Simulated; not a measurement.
## Step by step: formation energy of ScAg (CsCl type, Pm-3m) from the elements

This concerns the formation energy of ScAg (CsCl type, Pm-3m) from the elements. Reaction: Sc (hcp) + Ag (fcc) → ScAg (CsCl type). The sign is products less reactants. The value is per atom of the solid.

ScAg (CsCl type, Pm-3m), 2 atoms in the cell. Conventional cell: a = 3.4389 Å, b = 3.4389 Å, c = 3.4389 Å, α = 90.00°, β = 90.00°, γ = 90.00°.

Setting: static, neutral cells (PAW) whose structures rest at the PBE level. The program runs with its PAW set soft_1. Other levels take these structures. The lattices are those relaxed with PBE, so at other levels the solids can be strained, which adds to the spread. A dispersion term (D3(BJ), or D4 for r2SCAN) was computed beside these levels and is taken off wherever the name lacks it. Space groups of crystals are read within 0.01 Å.

Total energies of the cells in eV, at zero smearing width. They compare only within one column; the weights balance every element.

```json
[
 {"cell": "ScAg (CsCl type)", "atoms": "2", "weight": "+2", "PBE": "-9727.00444", "LDA": "-9547.77610"},
 {"cell": "Sc (hcp)", "atoms": "2", "weight": "−1", "PBE": "-4271.62448", "LDA": "-4177.95773"},
 {"cell": "Ag (fcc)", "atoms": "1", "weight": "−2", "PBE": "-7590.61499", "LDA": "-7458.12886"}
]
```

PBE: 2 × (-9727.00444) − (-4271.62448) − 2 × (-7590.61499) = -1.154 eV; dividing by 4 atoms gives -0.29 eV/atom.

LDA: 2 × (-9547.77610) − (-4177.95773) − 2 × (-7458.12886) = -1.337 eV; dividing by 4 atoms gives -0.33 eV/atom.

What follows from the PBE value: A formula unit of ScAg has 2 atoms, so it forms with -0.2886 × 2 = -0.577 eV, or -55.7 kJ/mol at 96.485 kJ/mol per eV.
